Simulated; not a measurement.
Starting geometry of a relaxation of a model of amorphous Al26O41H4 on silicon (001), as a machine-learned potential (CHGNet) left it. It is a model cell: composition and starting density were chosen by hand.

```
CELL_PARAMETERS angstrom
      7.73575     0.00000     0.00000
      0.00000     7.73575     0.00000
      0.00000     0.00000    25.92698
ATOMIC_POSITIONS crystal
  Si 0.19103 0.12027 0.99487
  Si 0.24623 0.49785 0.98420
  Si 0.79416 0.25510 0.02073
  Si 0.73911 0.77776 0.01233
  Si 0.25007 0.01672 0.07342
  Si 0.25722 0.57142 0.06870
  Si 0.75337 0.00969 0.06902
  Si 0.76090 0.52296 0.06323
  Si 0.00097 0.01916 0.12173
  Si 0.00664 0.52491 0.11671
  Si 0.50507 0.02476 0.12066
  Si 0.51080 0.52449 0.11604
  Si 0.00902 0.27532 0.17025
  Si 0.00979 0.76793 0.17208
  Si 0.50744 0.27718 0.17065
  Si 0.50620 0.77040 0.17126
  Si 0.25777 0.27478 0.22341
  Si 0.25880 0.77301 0.22554
  Si 0.76001 0.27368 0.22190
  Si 0.75795 0.77201 0.22213
  Si 0.25968 0.03029 0.27796
  Si 0.25822 0.51969 0.27693
  Si 0.76341 0.02153 0.27380
  Si 0.76347 0.52443 0.27351
  Si 0.00261 0.03994 0.33042
  Si 0.00713 0.53802 0.32857
  Si 0.52104 0.02215 0.32704
  Si 0.51573 0.50737 0.32493
  Si 0.92051 0.29989 0.37852
  Si 0.01200 0.79207 0.38271
  Si 0.61208 0.27048 0.37475
  Si 0.52181 0.75904 0.37305
  Si 0.27837 0.16278 0.46628
  Si 0.28222 0.77701 0.42677
  Si 0.81914 0.44658 0.45390
  Si 0.75598 0.73138 0.42928
  Al 0.87222 0.10497 0.64690
  Al 0.45367 0.20842 0.56810
  Al 0.47981 0.81095 0.59900
  Al 0.03551 0.14920 0.74110
  Al 0.80007 0.69413 0.66270
  Al 0.48238 0.44738 0.65608
  Al 0.93025 0.77058 0.77883
  Al 0.35135 0.92584 0.77656
  Al 0.73409 0.73504 0.88722
  Al 0.60925 0.22233 0.73710
  Al 0.02018 0.78390 0.96150
  Al 0.27447 0.08090 0.65906
  Al 0.58064 0.88989 0.49708
  Al 0.53319 0.39418 0.92654
  Al 0.27282 0.52600 0.74296
  Al 0.93872 0.05337 0.86109
  Al 0.38776 0.51922 0.52801
  Al 0.63053 0.58742 0.77296
  Al 0.23365 0.25924 0.83935
  Al 0.45435 0.81927 0.96066
  Al 0.93130 0.03650 0.52273
  Al 0.12418 0.40057 0.62463
  Al 0.52557 0.07382 0.85512
  Al 0.90574 0.36451 0.92778
  Al 0.07792 0.75258 0.60214
  Al 0.03829 0.61442 0.50286
  O  0.51513 0.41618 0.58781
  O  0.54513 0.00568 0.56979
  O  0.31096 0.28805 0.96931
  O  0.22046 0.00052 0.72483
  O  0.68145 0.27847 0.96563
  O  0.40579 0.28972 0.50360
  O  0.17688 0.32564 0.77355
  O  0.80928 0.14006 0.71269
  O  0.26095 0.50700 0.67226
  O  0.06684 0.54482 0.94828
  O  0.09659 0.15282 0.49537
  O  0.43422 0.29700 0.87020
  O  0.91868 0.87899 0.64226
  O  0.41286 0.70236 0.77321
  O  0.01331 0.82237 0.53888
  O  0.73760 0.14983 0.86628
  O  0.40183 0.58419 0.94519
  O  0.95060 0.56036 0.63112
  O  0.72158 0.36987 0.78790
  O  0.50633 0.71075 0.53768
  O  0.47868 0.19441 0.67388
  O  0.27135 0.86605 0.62498
  O  0.74554 0.03733 0.48767
  O  0.58064 0.67586 0.64594
  O  0.54133 0.05624 0.78080
  O  0.51070 0.44764 0.72768
  O  0.98822 0.21041 0.98315
  O  0.18155 0.54499 0.56673
  O  0.25866 0.61940 0.47299
  O  0.35985 0.95628 0.46727
  O  0.96763 0.99332 0.79342
  O  0.24924 0.21073 0.59929
  O  0.07049 0.21646 0.67146
  O  0.21754 0.93657 0.95670
  O  0.54388 0.87051 0.89472
  O  0.75363 0.71260 0.81977
  O  0.28538 0.02764 0.83627
  O  0.93347 0.85602 0.89719
  O  0.78678 0.69306 0.72931
  O  0.73364 0.51294 0.90470
  O  0.04697 0.25498 0.87794
  H  0.88502 0.13831 0.58140
  H  0.73754 0.31455 0.82245
  H  0.27397 0.23861 0.41327
  H  0.10053 0.65538 0.76191
```

All values below come from PBE, scalar-relativistic without spin-orbit coupling (plane waves to 420 eV, PAW). Sampling: a 2×2×1 Γ-centred mesh; Fermi-Dirac width 0.05 eV; no spin polarisation. The cell may change along c alone.

Neighbours within Si-Si 2.60 Å, Si-Al 2.55 Å, Si-O 1.96 Å, Si-H 1.70 Å, Al-Al 2.66 Å, Al-O 2.24 Å, Al-H 1.82 Å, O-O 1.58 Å, O-H 1.16 Å, H-H 0.90 Å count as bonded. Two cations that share two anions don't count as bonded, nor two that share one unless they lie closer than Si-Si 2.38 Å, Si-Al 2.48 Å, Al-Al 2.59 Å.

Q: What does the relaxation do?

A: The energy falls by 23 meV/atom in 27 steps, and the largest force component goes from 1.34 to 0.022 eV/Å. The run converged. The volume changes by +0.9 %, to 1564.7 Å³ (the energy change holds a step of up to some meV/atom where a fresh plane-wave basis is taken at the new cell). Stress components of up to 2.8 GPa stay. Mean coordination at one set of cut-offs (metal atoms count anions alone where O, N, F or Cl are present; crystal and film together): Si 3.86 to 3.92, Al 4.19 to 4.08, O 3.00 to 2.93, H 1.50 to 1.00.

Q: Which 6 atoms move most, and how (Å, apart from the cell's own change and a common shift)?

A: 
```csv
atom,dx,dy,dz
H107,-0.09,0.46,0.70
O96,-0.50,0.48,-0.14
O89,0.17,0.41,0.45
Al50,0.39,-0.29,-0.31
O79,0.45,-0.33,-0.02
O83,-0.15,-0.45,0.28
```
